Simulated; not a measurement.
## How far PBE and PBEsol part for CsSnBr3

Take CsSnBr₃ in the cubic perovskite structure (space group Pm-3m, No. 221; a = 5.896 Å) as the base.

(Cell as relaxed with PBE.)

Levels (PAW): PBE (420 eV, no SOC); PBEsol (420 eV, scalar-relativistic without spin-orbit coupling).

Each level relaxes its own structure.

| quantity | PBE | PBEsol |
|---|---|---|
| volume per atom | 41.00 Å³ | 38.31 Å³ |
| lattice parameter a | 589.6 pm | 576.4 pm |
| band gap | 0.65 eV | 0.22 eV |
| gap character | direct at R | direct at R |

PBE's volume per atom lies 2.69 Å³ above PBEsol's (7.0 %); PBE's lattice parameter a lies 13.2 pm above PBEsol's (2.3 %); PBE's band gap lies 0.435 eV above PBEsol's; the two agree on the gap character. Neither level is exact; PBEsol is the comparison here, not a measurement.

Whether these cells are dynamically stable was not tested. Many cubic perovskites are stable only at high temperature; tilts and polar distortions were not tested. A zero or small gap of CsSnBr3 can be the functional's error rather than a property of the material.
